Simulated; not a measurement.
Work function of faces of fcc Pb in PBE and in r2SCAN, in the program (plane waves, PAW). Symmetric slabs relaxed with PBE from ideal cuts in 1x1 cells (the lowest computed cut and spin start of each face; real faces may reconstruct in larger cells); r2SCAN values are single points on them, with the bulk at the same level. No spin-orbit coupling, no U. The slabs are thin (5 atomic layers for (100) and (111)), and the work function of thin Pb films oscillates with thickness by amounts comparable to the differences between faces, so the order of the faces and the fitted slope hold for these slabs, not for thick crystals.

```json
[
 {"face": "(100)", "PBE (eV)": "3.72", "r2SCAN (eV)": "3.79"},
 {"face": "(110)", "PBE (eV)": "3.73", "r2SCAN (eV)": "3.81"},
 {"face": "(111)", "PBE (eV)": "3.64", "r2SCAN (eV)": "3.65"},
 {"face": "(210)", "PBE (eV)": "3.81", "r2SCAN (eV)": "?"},
 {"face": "(211)", "PBE (eV)": "3.75", "r2SCAN (eV)": "3.82"},
 {"face": "(221)", "PBE (eV)": "3.76", "r2SCAN (eV)": "3.83"},
 {"face": "(310)", "PBE (eV)": "3.80", "r2SCAN (eV)": "3.89"},
 {"face": "(311)", "PBE (eV)": "3.83", "r2SCAN (eV)": "3.91"},
 {"face": "(320)", "PBE (eV)": "3.75", "r2SCAN (eV)": "3.82"}
]
```

### Question
Fit a straight line y = a·x + b by least squares to the 8 complete rows (x: PBE (eV); y: r2SCAN (eV)).

### Answer
the means are x̄ = 3.7475 and ȳ = 3.8150; Σ(x − x̄)² = 0.022350 and Σ(x − x̄)(y − ȳ) = 0.030500, so a = 1.365 and b = ȳ − a·x̄ = -1.299. The largest residual is 0.019.

### Question
What does the line predict for the withheld row, (210), and what did the calculation give?

### Answer
the line gives 3.90; the calculation gave 3.90, a miss of 0.00, within the fitted rows' scatter and rounding.

The program is a quantum-chemistry and plane-wave code.
